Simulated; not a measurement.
Band offset of GaP/GaAs (110) on GaP by the potential line-up, from a (110) superlattice of 6 layers of GaP and 6 of GaAs (both in the zinc blende type), in-plane lattice that of GaP; the cell holds Ga12P6As6. Offsets are the edge of GaAs less that of GaP.

Levels used, each named beside its values: PBE (plane waves to 420 eV, PAW); r2SCAN (plane waves to 500 eV, PAW); HSE06 (plane waves to 420 eV, PAW); HSE06 with spin-orbit coupling (plane waves to 420 eV, PAW). Geometries and values that name no level are of the first. Values not marked SOC have no spin–orbit coupling; PBE gaps are too small against experiment. Its k-point mesh 8×6×2, Fermi–Dirac width 0.01 eV. HSE06 ran on meshes of its own (4×3×1, 5×4×5, 4×3×4); its edges and gaps are taken over the mesh and over extra points off it, mostly where PBE has its edges.

```csv
quantity (eV),GaP,GaAs
valence edge over the bulk's mean potential (HSE06),2.932,1.831
conduction edge over the same (HSE06),5.257,2.988
```

In the superlattice the mean electrostatic potential energy in GaAs lies +1.797 eV against that in GaP (PBE).

Q: Work out the offsets and the type of alignment.

A: Valence: 1.831 − (2.932) + (+1.797) = +0.696 eV. Conduction: 2.988 − (5.257) + (+1.797) = -0.472 eV. The junction is type I (straddling).
